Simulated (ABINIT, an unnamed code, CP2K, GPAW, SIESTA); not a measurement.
# Code comparison for CsCl (Pm-3m, 2 atoms in the cell)

Band-structure calculation.

```
CELL_PARAMETERS angstrom
      4.11594     0.00000     0.00000
      0.00000     4.11594     0.00000
      0.00000     0.00000     4.11594
ATOMIC_POSITIONS crystal
  Cs 0.00000 0.00000 0.00000
  Cl 0.50000 0.50000 0.50000
```

Shared settings, as the unnamed code writes them: kpoints.mp_grid.grid = 4 4 4; scf.occupations.method = fermi_dirac; scf.occupations.width = 0.01 eV. Potentials and cutoffs stand in the table.

| code | model | gap along the path (eV) | smallest direct gap (eV) | cutoff |
|---|---|---|---|---|
| unnamed code | PBE, PAW files | 5.30 | 5.30 | 420 eV |
| CP2K | PBE, GPW, DZVP-MOLOPT-SR-GTH basis, GTH-PBE potentials (GTH_POTENTIALS) | 5.26 | 5.26 | grid 500 Ry |
| ABINIT | PBE, PAW (JTH v2.0 PBE PAW) | 5.28 | 5.28 | 52 Ry |
| SIESTA | GGA PBE, numerical atomic orbitals DZP, PseudoDojo PBE standard norm-conserving potentials (rewritten from UPF to PSML) | 4.93 | 4.93 | grid 400 Ry |
| GPAW | PBE, GPAW PAW datasets PBE (gpaw-data 1.0.1) | 5.29 | 5.29 | 550 eV |

The spread over the programs that give each value: gap along the path within 0.37 eV; smallest direct gap within 0.37 eV.

CP2K and SIESTA use small atom-centred bases, whose incompleteness enters pressures, forces and empty levels differently from a plane-wave cutoff.

In the gap along the path, SIESTA stands apart from the plane-wave programs.

The starting cell comes from a database of computed structures (which also holds hypothetical and non-ambient phases and stackings), without a prior relaxation at this level. Its lattice was rescaled by a random factor within 2.5 % of one.

Left out of this page: Quantum ESPRESSO, Elk and FLEUR (not drawn, or without a comparable value).

Keys are those of the unnamed code.
